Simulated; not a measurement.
# Ag, element substitutions

Take Ag in the hcp (Mg type) structure (space group P6_3/mmc, No. 194; a = 2.903 Å, c = 4.750 Å) as the base.

Each row replaces one element on all its sites; cell and atoms are relaxed.

Level of theory: r2SCAN, no SOC, earlier PAW set.

| change | density | c/a ratio |
|---|---|---|
| base | 10.33 g/cm³ | 1.636 |
| Ag → Zn | 7.65 g/cm³ | 1.767 |
| Ag → Ni | 9.23 g/cm³ | 1.665 |
| Ag → Nb | 8.31 g/cm³ | 1.835 |

Other magnetic orders, which the real material may have, were not ruled out. Stability against distortions was not tested. For Nb in this form, whether it has been made was not checked. Spin-polarised in the final run: Ni; the other runs are not. This is not the structure that Ag has at room temperature and ambient pressure. This is not the structure that Ni has at room temperature and ambient pressure. This is not the structure that Nb has at room temperature and ambient pressure.
